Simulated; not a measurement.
Cd: response to strain

Base system: Cd in the hcp (Mg type) structure (space group P6_3/mmc, No. 194; relaxed with 0.1 eV smearing).

```xyz
2
Lattice="3.0294 0.0000 0.0000 -1.5147 2.6236 0.0000 0.0000 0.0000 5.7589" Properties=species:S:1:pos:R:3 pbc="T T T"
Cd     1.5147     0.8745     4.3192
Cd     0.0000     1.7490     1.4397
```

Cartesian axes are those of the cell as printed.

Strains are applied to the cell and any free atomic positions relax.

The values are results of PBE, PAW, 420 eV (without spin-orbit coupling), not measurements.

Notes on the quantities. energy relative to the base: free energy F; pressure: mean of the normal stresses, compression positive.

```csv
change,energy relative to the base,volume per atom,pressure
base,0 meV/atom,22.89 Å³,0.0 GPa
uniaxial strain ε_zz = −3.00 %,+2.7 meV/atom,22.20 Å³,1.1 GPa
uniaxial strain ε_zz = −2.50 %,___,22.31 Å³,0.9 GPa
uniaxial strain ε_zz = −2.00 %,+1.2 meV/atom,22.43 Å³,___
uniaxial strain ε_zz = −0.50 %,+0.1 meV/atom,22.77 Å³,0.2 GPa
uniaxial strain ε_zz = +1.00 %,+0.3 meV/atom,23.11 Å³,-0.3 GPa
uniaxial strain ε_zz = +1.50 %,+0.6 meV/atom,23.23 Å³,-0.5 GPa
uniaxial strain ε_zz = +2.00 %,+1.0 meV/atom,23.34 Å³,-0.6 GPa
uniaxial strain ε_zz = +2.50 %,+1.6 meV/atom,23.46 Å³,-0.7 GPa
uniaxial strain ε_zz = +3.00 %,+2.3 meV/atom,23.57 Å³,-0.9 GPa
```

### Question
Complete the table.

### Answer

- uniaxial strain ε_zz = −2.50 %, energy relative to the base: +1.9 meV/atom
- uniaxial strain ε_zz = −2.00 %, pressure: 0.7 GPa

Whether these cells are dynamically stable was not tested.
